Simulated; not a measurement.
Input and output of a self-consistent single point for NbRe (Cmmm, 2 atoms in the cell) (unnamed code).

Method of the run: PBEsol, PAW files made with PBE (plane waves; the unnamed code).

```
NbRe
1.0
    1.58475    -2.24947     0.00000
    1.58475     2.24947     0.00000
    0.00000     0.00000     4.50583
Nb Re
1 1
Cartesian
  0.00000   0.00000   0.00000
  1.58475   0.00000   2.25291
```

Reference input (self-consistent single point, DFT, LDA (PW92), plane waves, PAW files made with PBE): kpoints.mp_grid.grid = 13 13 8; hamiltonian.xc = lda; hamiltonian.pseudopotentials = {kind: paw} (the program's default PAW files); scf.occupations.method = gaussian; scf.occupations.width = 0.272 eV. This run's input differs from it in these lines:

Unnamed-code input:
```diff
@@ -11,3 +11,3 @@
 hamiltonian:
-  xc: lda
+  xc: pbesol
   pseudopotentials: { paw: { folder: ./paw }, kind: paw }
```

Log, with long lists cut:

```
SCF iter   1: F=—  HF=-15235.001869 eV  |F-HF|=—  |Δ(HF+E_count)|=         —  Δρ=8.43e-2  dr2=2.49e0  ethr=3.10e-3  ⟨swp⟩=4.3  Hψ=17519  notcnv=0
all-band conjugate gradients solve this SCF's bands
preconditioner: auto → none
SCF iter   2: F=—  HF=-15234.465293 eV  |F-HF|=—  |Δ(HF+E_count)|=   5.37e-1  Δρ=5.15e-2  dr2=1.03e0  ethr=3.10e-3  ⟨swp⟩=2.9  Hψ=8909  notcnv=0  defer=11
   [... lines left out ...]
SCF iter   4: F=—  HF=-15234.181779 eV  |F-HF|=—  |Δ(HF+E_count)|=   1.44e-4  Δρ=9.29e-4  dr2=2.97e-4  ethr=2.34e-5  ⟨swp⟩=1.8  Hψ=7708  notcnv=0  defer=11
SCF iter   5: F=—  HF=-15234.181808 eV  |F-HF|=—  |Δ(HF+E_count)|=   2.94e-5  Δρ=2.94e-4  dr2=2.76e-5  ethr=1.06e-6  ⟨swp⟩=2.3  Hψ=6944  notcnv=0  defer=11
SCF iter   6: F=—  HF=-15234.181803 eV  |F-HF|=—  |Δ(HF+E_count)|=   5.39e-6  Δρ=3.98e-5  dr2=5.12e-7  ethr=9.85e-8  ⟨swp⟩=2.6  Hψ=7424  notcnv=0  defer=11
SCF iter   7: F=-15234.181803 eV  HF=-15234.181803 eV  |F-HF|=1.99e-9  |Δ(HF+E_count)|=   1.07e-8  Δρ=4.48e-6  dr2=4.37e-9  ethr=3.57e-10  ⟨swp⟩=5.1  Hψ=17507  notcnv=0
SCF 1 converged in 7 iterations: F = -15234.181803 eV  dr2 = 4.37e-9
Free energy (F): -15234.181803 eV
Internal energy: -15234.143084 eV  (E = F + TS)
E sigma→0 (E₀):  -15234.162443 eV
Entropy (-TS):   -0.038719 eV (-19.360 meV/atom)
Fermi energy:    21.368913 eV
--- Forces (eV/Å), atoms counted from 1 ---
  atom   1  Nb    -0.00000000     0.00000000     0.00000000
  atom   2  Re     0.00000000     0.00000000    -0.00000000
--- Stress (GPa, compression-positive) ---
       -3.804136       0.000000       0.000000
        0.000000      -2.859316      -0.000000
        0.000000      -0.000000      -4.801519
  P = ⅓ Tr σ = -3.8217 GPa (-38.217 kbar)
  The stress holds the Pulay correction. Without it, at fixed plane waves, as pw.x and ABINIT print it: P = -3.8680 GPa
```

The run converged in 7 iterations. Against the reference run the pressure goes from -8.62 to -3.82 GPa.

The starting cell comes from a database of computed structures (which also holds hypothetical and non-ambient phases and stackings), without a prior relaxation at this level. Its lattice was rescaled by a random factor within 2.5 % of one. Spin polarisation is off. With a pressure of about -4 GPa the cell is away from its equilibrium volume at this level. The unnamed code's pressure includes its estimate of the finite-basis (Pulay) stress.
